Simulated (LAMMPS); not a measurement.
System: a symmetric tilt boundary about [111] in Al (fcc), boundary plane (10 1 -11) of one grain on (1 10 -11) of the other.

Model: classical force field (static), pair style eam/fs, file AlFe_mm.eam.fs (LAMMPS).

```json
{
 "boundary energy (lowest found)": "0.525 J/m²",
 "excess_volume": "0.32 Å",
 "Σ": "37",
 "rotation_about_the_axis": "50.57 °",
 "disorientation (full cubic symmetry)": "50.57 °",
 "largest_excess_energy_of_an_atom": "0.20 eV",
 "lattice constant at 0 K": "4.033 Å",
 "cost": "around 4 core-minutes (rough)"
}
```

Potential: file AlFe_mm.eam.fs of the LAMMPS distribution; its header cites Mendelev, Srolovitz, Ackland and Han, J Mater Res 20, 208-218 (2005).

Caution: the potential EAM-type AlFe_mm.eam.fs is made for dilute Fe in Al.
